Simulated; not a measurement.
Converging the k-point mesh at a smearing width of 0.02 eV: AuZn (P4mm, 2 atoms in the cell)

```
AuZn
1.0
    3.14055     0.00000     0.00000
    0.00000     3.14055     0.00000
    0.00000     0.00000     3.14055
Zn Au
1 1
Direct
  0.50000   0.50000   0.51592
  0.00000   0.00000   0.00000
```

Method: PBE (plane waves, PAW).

Base settings: basis.ecutwfc = 420 eV; kpoints.mp_grid.grid = 11 11 11; hamiltonian.xc = pbe; hamiltonian.pseudopotentials = {kind: paw} (the program's default PAW files); scf.occupations.method = fermi_dirac; scf.occupations.width = 0.1 eV.

In this ladder: scf.occupations.width = 0.02 eV.

Only quantities that move along the ladder and can be compared are tabulated.

The count of work is k-points × plane waves × bands × iterations; it is no time. 

The starting cell has typed, rounded lattice constants, without a prior relaxation at this level. Its lattice was rescaled by up to half a per cent. One atom was moved a little off its site on purpose. In the base run, with a pressure of about 6 GPa the cell is away from its equilibrium volume at this level. The program's pressure includes its estimate of the finite-basis (Pulay) stress.

| kpoints.mp_grid.grid | free energy less the last step's (meV/atom) | pressure (GPa) | largest difference of a force vector from the last step's (eV/Å) | count of work / last |
|---|---|---|---|---|
| 4 4 4 | 19.38 | 5.57 | 0.012 | 0.015 |
| 5 5 5 | -7.86 | 6.51 | 0.004 | 0.015 |
| 7 7 7 | -4.64 | 5.61 | 0.002 | 0.034 |
| 8 8 8 | -2.93 | 6.15 | 0.004 | 0.063 |
| 9 9 9 | 4.93 | 6.14 | 0.001 | 0.063 |
| 11 11 11 | 0.07 | 5.90 | 0.003 | 0.11 |
| 14 14 14 | 2.32 | 5.86 | 0.002 | 0.24 |
| 17 17 17 | 0.55 | 5.86 | 0.001 | 0.34 |
| 20 20 20 | 0.76 | 5.83 | 0.000 | 0.61 |
| 25 25 25 | 0.00 | 5.87 | 0.000 | 1.0 |

Coarsest kpoints.mp_grid.grid that holds the pressure within 0.5 GPa of the last step, with all finer ones: 7 7 7, at 0.034 of the last step's count of work; the step before is off by 0.64 GPa.

Coarsest kpoints.mp_grid.grid that holds the forces within 0.01 eV/Å of the last step, with all finer ones: 5 5 5, at 0.015 of the last step's count of work; the step before is off by 0.012 eV/Å.

Coarsest kpoints.mp_grid.grid that holds the free energy within 2 meV/atom of the last step, with all finer ones: 17 17 17, at 0.34 of the last step's count of work; the step before is off by 2.3 meV/atom.

Two neighbours can agree and both be off: 8 8 8 and 9 9 9 differ by 0.02 GPa in the pressure, yet lie about 0.27 GPa from the last step.

Keys are those of the program.
